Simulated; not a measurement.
Base system: Mg₂Sn (space group Fm-3m, No. 225; a = 6.816 Å).

The other end (x = 1) is Be2Sn (space group Fm-3m, No. 225; a hypothetical phase, not in the database extracts checked): 16.36 Å³/atom, gap zero; this end may not be an ambient phase.

Level of theory: PBE, PAW, cutoff 420 eV, spin-orbit coupling left out.

Before the change:

```
Property                         Result
-----------------------------  --------
Shortest interatomic distance  295.1 pm
```

Now apply this change: a fraction x = 0.75 of the Mg sites is given to Be, ordered in a cell of 6 atoms (starting symmetry R3m) and fully relaxed.

Starting cell:

```
MgBe3Sn2
1.0
   -3.04745     3.04745     0.00000
   -3.04745     0.00000    -3.04745
   -6.09490    -3.04745     3.04745
Sn Mg Be
2 1 3
Direct
  0.00000   0.00000   0.00000
  0.50000   0.50000   0.50000
  0.37500   0.37500   0.87500
  0.87500   0.87500   0.37500
  0.12500   0.12500   0.62500
  0.62500   0.62500   0.12500
```

What happens to the shortest interatomic distance?

The shortest interatomic distance drops by 58.95 pm, from 295.1 pm to 236.2 pm. This is not the same bond shrinking: before the change the shortest distance is Mg–Sn, after it Be–Be. The cell keeps R3m symmetry but relaxes far from the antifluorite arrangement, and one Sn is left with only three close Be neighbours, at nearly the same distance as the Be–Be contact.

These are small ordered cells, not random alloys; other orderings at the same x differ. Whether these cells are dynamically stable was not tested.
